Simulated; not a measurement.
The parent structure is AgI in the rock salt structure (space group Fm-3m, No. 225; a = 6.1581 Å; a model cell, its experimental status unchecked). Axes: x, y, z lie along the cube axes.

Computed with PBE (PAW, spin-orbit coupling left out).

Modification: biaxial strain +3.76 %, plane normal [111], relaxed out of plane (Cartesian); in-plane vectors clamped, the third vector and the atoms free.

Problem. What does the calculation give for the out-of-plane strain and energy relative to the base after the change?

Solution. The out-of-plane strain amounts to -4.27 %; the energy increases by 10 meV/atom.

No phonon test of stability was made. This is not the structure that AgI has at room temperature and ambient pressure.
